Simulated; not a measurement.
# Antifluorite Li2O: elastic constant C44 by level of theory

No measured value is used here.

```tsv
level (code)	value (GPa)	cell (Å³/atom)
LDA	(withheld)	7.56
PBE	(withheld)	8.25
r²SCAN	63.5	7.97
B3LYP (VWN-RPA form)	61.4	8.02
HSE06	62.9	7.94
LC-ωPBE	64.0	7.99
PBE0	62.7	7.94
r²SCANh	65.3	7.89
Hartree–Fock	(withheld)	7.89
```

### Question
Some entries are withheld; supply them.

### Answer

- LDA, value (GPa): 67.6
- PBE, value (GPa): 55.1
- Hartree–Fock, value (GPa): 69.1

Each level is taken at its own relaxed cell. Cutoffs and k meshes differ between the levels. The program's density-functional and Hartree–Fock values are scalar-relativistic unless marked +SOC, with PAW data made under PBE.
